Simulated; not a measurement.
A 96-atom cell of S on the O site in monoclinic HfO2, charge +1, off equilibrium (a step of a relaxation). Level of theory: PBE, PAW (plane waves to 420 eV). 2×2×2 shifted k-points, spin-polarised from a moment of 1 μB. The relaxation began from the geometry relaxed at the charge before, with small random moves.

```
96
Lattice="10.323 0.000 0.003 0.000 10.424 0.000 -1.800 0.000 10.552" Properties=species:S:1:pos:R:3 pbc="T T T"
Hf     1.266     0.163     1.021
Hf     0.717     2.141     3.498
Hf     3.470     2.820     1.508
Hf     3.151     5.029     4.091
O     -0.406     0.802     4.427
O     -0.027     1.651     1.666
S      1.196     3.835     5.122
O      1.897     3.913     2.459
O      2.394     1.187     2.659
O      2.833     1.345     0.079
O      4.265     3.509     3.398
O      4.685     4.311     0.798
Hf     0.343     0.207     6.378
Hf    -0.111     2.385     8.999
Hf     2.639     2.790     6.940
Hf     2.114     5.009     9.488
O     -1.301     0.854     9.698
O     -0.818     1.765     7.072
O      0.535     3.866    10.420
O      1.004     3.997     7.874
O      1.522     1.285     8.017
O      1.960     1.268     5.396
O      3.377     3.521     8.764
O      3.800     4.307     6.045
Hf     1.242     5.405     1.108
Hf     0.806     7.586     3.770
Hf     3.495     8.042     1.566
Hf     3.028    10.204     4.185
O     -0.428     6.145     4.558
O      0.038     6.884     1.885
O      1.430     9.093     5.164
O      1.896     9.137     2.520
O      2.374     6.476     2.768
O      2.818     6.559     0.165
O      4.253     8.710     3.446
O      4.687     9.526     0.795
Hf     0.251     5.598     6.551
Hf    -0.151     7.639     9.073
Hf     2.581     8.036     6.817
Hf     2.146    10.216     9.445
O     -1.307     6.096     9.750
O     -0.927     7.051     7.179
O      0.556     9.090    10.439
O      0.995     9.181     7.801
O      1.439     6.538     8.110
O      1.915     6.559     5.447
O      3.333     8.714     8.717
O      3.790     9.519     6.070
Hf     6.399     0.213     1.102
Hf     5.975     2.372     3.732
Hf     8.595     2.840     1.494
Hf     8.215     4.966     4.195
O      4.747     0.905     4.475
O      5.197     1.702     1.837
O      6.615     3.874     5.149
O      7.040     3.936     2.510
O      7.543     1.252     2.754
O      7.974     1.335     0.106
O      9.378     3.472     3.388
O      9.831     4.316     0.803
Hf     5.514     0.230     6.364
Hf     5.093     2.384     9.030
Hf     7.743     2.834     6.820
Hf     7.292     4.997     9.453
O      3.857     0.894     9.747
O      4.334     1.696     7.142
O      5.701     3.880    10.432
O      6.156     3.950     7.799
O      6.660     1.276     8.032
O      7.104     1.343     5.393
O      8.489     3.490     8.731
O      8.892     4.402     6.174
Hf     6.405     5.437     1.114
Hf     5.988     7.602     3.738
Hf     8.659     8.022     1.548
Hf     8.160    10.171     4.167
O      4.790     6.136     4.499
O      5.201     6.908     1.861
O      6.586     9.100     5.156
O      7.059     9.138     2.514
O      7.557     6.447     2.787
O      7.987     6.544     0.136
O      9.390     8.689     3.452
O      9.857     9.493     0.786
Hf     5.513     5.442     6.385
Hf     5.046     7.597     9.031
Hf     7.675     8.088     6.829
Hf     7.272    10.212     9.456
O      3.843     6.123     9.775
O      4.290     6.910     7.134
O      5.698     9.082    10.447
O      6.120     9.183     7.804
O      6.630     6.486     8.050
O      7.087     6.582     5.412
O      8.451     8.720     8.746
O      8.916     9.553     6.083
```

Question: Which atoms (counted from 1) feel the largest forces, and how much energy is released by the end of this relaxation?

Answer: 
```
atom     Fx     Fy     Fz  size (eV/Å)
----  -----  -----  -----  -----------
Hf15   0.59  -0.09   0.28         0.66
Hf28   0.45  -0.47  -0.06         0.65
O22    0.10   0.55  -0.10         0.56
Hf39   0.27   0.34   0.31         0.54
O24   -0.39  -0.28   0.09         0.49
S7    -0.37  -0.06  -0.31         0.48
```
Relaxation lowers the energy by 0.16 eV.
